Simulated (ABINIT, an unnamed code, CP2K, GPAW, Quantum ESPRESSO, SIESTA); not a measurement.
**Code comparison for Nb6GePt (Pm-3, 8 atoms in the cell)**

Self-consistent single point.

```yaml
crystal:
  lattice:
    - [5.06625, 0.00000, 0.00000]
    - [0.00000, 5.06625, 0.00000]
    - [0.00000, 0.00000, 5.06625]
  atoms:
    - { symbol: Nb, position: [0.00000, 0.50000, 0.74989] }
    - { symbol: Nb, position: [0.00000, 0.50000, 0.25011] }
    - { symbol: Nb, position: [0.74989, 0.00000, 0.50000] }
    - { symbol: Nb, position: [0.25011, 0.00000, 0.50000] }
    - { symbol: Nb, position: [0.50000, 0.74989, 0.00000] }
    - { symbol: Nb, position: [0.50000, 0.25011, 0.00000] }
    - { symbol: Ge, position: [0.00000, 0.00000, 0.00000] }
    - { symbol: Pt, position: [0.50000, 0.50000, 0.50000] }
```

All programs got the same cell, k-point mesh and kind of occupations (in the unnamed code's words: kpoints.mp_grid.grid = 5 5 5; scf.occupations.method = gaussian; scf.occupations.width = 0.1 eV); potentials, basis and cutoffs are each program's usual ones.

```tsv
code	model	pressure (GPa)	largest force (eV/Å)	k-points	cutoff
ABINIT	LDA (PW92), norm-conserving pseudopotentials (PseudoDojo nc-sr-04 LDA standard)	2.88	0.229	11	42 Ha
GPAW	LDA (Perdew-Wang 92), GPAW PAW datasets LDA (gpaw-data 1.0.1)	1.44	0.221	11	550 eV
Quantum ESPRESSO	LDA (PW92), PseudoDojo standard norm-conserving (LDA) pseudopotentials	2.89	0.229	11	85 Ry
CP2K	LDA (Pade form), GPW, DZVP-MOLOPT-SR-GTH basis, GTH-PADE potentials (GTH_POTENTIALS)	-4.31	0.325	63	grid 500 Ry
unnamed code	LDA (PW92), PAW files made with PBE	2.77	0.226	11	default
SIESTA	LDA PW92, numerical atomic orbitals DZP, PseudoDojo LDA standard norm-conserving potentials (rewritten from UPF to PSML)	3.19	0.315	63	grid 400 Ry
```

The spread over the programs that give each value: pressure within 7.50 GPa; largest force within 0.104 eV/Å.

The starting cell comes from a database of computed structures (which also holds hypothetical and non-ambient phases and stackings), without a prior relaxation at this level. Its lattice was rescaled by a random factor within 2.5 % of one. On the unnamed code's run: Spin-orbit coupling is off. Spin polarisation is off.

### Question
Why do the programs differ, and what cannot be compared?

### Answer
Differences of this kind can come from the potentials, where these differ, and from what each basis and cutoff leave unconverged. The valence holds different numbers of electrons (ABINIT 110, GPAW 98, Quantum ESPRESSO 110, CP2K 100, the unnamed code 110, SIESTA 110). The zero of total energies and Fermi levels follows the potentials and each program's conventions, so they are not compared here. CP2K and SIESTA use small atom-centred bases, whose incompleteness enters pressures, forces and empty levels differently from a plane-wave cutoff. The unnamed code's pressure is given at a fixed set of plane waves, as the other plane-wave codes print theirs. The programs reduce the same mesh by symmetry to different extents, which changes the work and not the result. In the pressure, GPAW (by 1.38) and CP2K (by 7.13) lie more than 1 GPa from the median of the plane-wave programs. In the force vectors, CP2K (by 0.097) and SIESTA (by 0.087) lie more than 0.08 eV/Å from the median of the plane-wave programs.

Left out of this page: Elk (not drawn, or without a comparable value); FLEUR (with a known weakness of the program).

Keys are those of the unnamed code.
